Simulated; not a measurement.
Take Nb in the bcc (W type) structure (space group Im-3m, No. 229; a = 3.248 Å; relaxed with 0.1 eV smearing) as the base. Axes: x, y, z lie along the cube axes.

All numbers come from DFT with LDA, PAW potentials and a 420 eV plane-wave cutoff, no spin-orbit coupling.

Strains are applied to the cell and any free atomic positions relax.

One change was made to it. Results:

The shortest interatomic distance drops by 0.0107 Å, from 2.813 Å to 2.803 Å; the energy hardly moves.

What was done to the base?
A. tensor shear ε_xy = +0.57 %
B. tensor shear ε_xy = +1.71 %
C. tensor shear ε_xy = +2.00 %

A, tensor shear ε_xy = +0.57 %. For comparison, the shortest interatomic distance in the other runs: tensor shear ε_xy = +1.71 % gives 2.781 Å; tensor shear ε_xy = +2.00 % gives 2.776 Å.

No phonon test of stability was made. The final runs are not spin-polarised.
